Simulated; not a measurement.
## Do energy and pressure agree? Two volumes of NiSi₂ (I4mm, 3 atoms in the cell)

```yaml
crystal:
  lattice:
    - [0.00000, 2.69688, 2.69688]
    - [2.69688, 0.00000, 2.69688]
    - [2.69688, 2.69688, 0.00000]
  atoms:
    - { symbol: Si, position: [0.25000, 0.25000, 0.25000] }
    - { symbol: Si, position: [0.75000, 0.75000, 0.75000] }
    - { symbol: Ni, position: [0.00927, 0.00927, 0.99073] }
```

Computed with PBE (plane waves, PAW).

Settings: basis.ecutwfc = 1010 eV; kpoints.mp_grid.grid = 11 11 11; hamiltonian.xc = pbe; hamiltonian.pseudopotentials = {kind: paw} (the program's default PAW files); scf.occupations.method = gaussian; scf.occupations.width = 0.1 eV. This cutoff ends a ladder whose last two steps agree within 1 meV/atom.

The second cell is the first with its lattice scaled by 0.98, at the same fractional positions.

The starting cell has typed, rounded lattice constants, without a prior relaxation at this level. Its lattice was rescaled by up to half a per cent. One atom was moved a little off its site on purpose. Spin polarisation is off. The program's pressure includes its estimate of the finite-basis (Pulay) stress.

| cell | volume (Å³/atom) | pressure (GPa) | F less the first cell's (meV/atom) |
|---|---|---|---|
| first | 13.0766 | 4.58 | 0.00 |
| second | 12.3076 | 16.11 | ? |

Task: Estimate the energy of the second cell from the pressures, and the bulk modulus between the two volumes.

Result: With P = −dF/dV, the trapezoid gives ΔF ≈ −(P₁ + P₂)/2 · ΔV = −(10.345 GPa) · (-0.7690 Å³) = 49.65 meV/atom (1 eV/Å³ = 160.22 GPa). The modulus at fixed fractional positions is B = −ΔP/Δln V = 190 GPa, a mean over the interval; zero pressure lies outside it, so this is not the modulus at equilibrium. P(V) is curved, so the trapezoid lies high by about |ΔV|³·B·(1 + B′)/(12·V̄²) = 1.40 meV/atom for an assumed B′ = 4, which leaves 48.25 meV/atom. The runs gave 48.25 meV/atom, a miss of 0.00 meV/atom. Cases were kept where this miss is small, so the page shows the method and is no test of it.

Left out of this page: 15 runs of the series outside the window shown, repeating another row's setting, or not comparable.

Keys are those of the program.
